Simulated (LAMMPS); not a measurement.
Dislocations in Mo (bcc), in cylinders with a held elastic rim.

Model: classical force field (static), pair style meam, file MoCoNiVFeAlCr_2nn.meam, run in LAMMPS.

| dislocation | core energy (within a radius of one Burgers vector) | K | critical stress |
|---|---|---|---|
| 1/2<111> edge | 0.41 eV/Å | 181 GPa | - |
| 1/2<111> mixed | 0.41 eV/Å | 176 GPa | under about 500 MPa (the held rim's back stress hides the true value) |
| 1/2<111> screw | 0.32 eV/Å | 141 GPa | between 3810 and 4260 MPa |
| <100>{100} edge | 0.62 eV/Å | 188 GPa | - |
| <100>{110} edge | 0.92 eV/Å | 186 GPa | between 4260 and 4770 MPa |

Caution: a held rim pushes back on a moving core, so low critical stresses are only upper bounds.
